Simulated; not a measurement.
The starting structures come from a database of crystals and need not be the phases stable at ambient conditions.

Here is the system:

```xyz
10
Lattice="5.2279 0.0000 0.0000 -2.3304 4.6797 0.0000 0.0000 0.0000 4.8586" Properties=species:S:1:pos:R:3 pbc="T T T"
Si     3.4531     0.1249     1.3152
Si    -0.5557     4.5549     3.7445
Si    -1.4275     3.1467     1.3152
Si     4.3250     1.5330     3.7445
N      3.2125     0.4476     2.9881
N     -0.3150     4.2322     0.5588
N     -1.0313     3.0751     2.9881
N      3.9288     1.6046     0.5588
O      2.2927     3.7030     1.0752
O      0.6048     0.9768     3.5045
```

Space group of this cell: Cmc2_1. The cell is taken as given; by PBEsol its mean pressure is 2.2 GPa.

Computed with PBEsol (plane waves, PAW).

The current runs along the normal of the first two printed vectors; no spin-orbit coupling. Scaled by the factor s: all lengths (ions clamped). The meshes follow the cell: 8×8×6 and 8×8 across at s = 0.98, 6×6×6 and 6×6 across at s = 1.00, 6×6×6 and 6×6 across at s = 1.02.

```
s     mean pressure (GPa)  slowest mid-gap decay constant κ (1/Å)
----  -------------------  --------------------------------------
0.98                 17.3                                   0.407
1.00                  2.2                                   0.380
1.02                 -9.5                                       ?
```

### Question
Take the slope of the slowest mid-gap decay constant κ against ln s from the two given rows, extrapolate to s = 1.02, and say what the run there gives.

### Answer
Slope = (0.407 − 0.380) / ln 0.98 = -1.34 1/Å. The line gives 0.380 + (-1.34) × ln 1.02 = 0.353 1/Å. The run gives 0.353 1/Å, on the line to within the rounding of the rows.
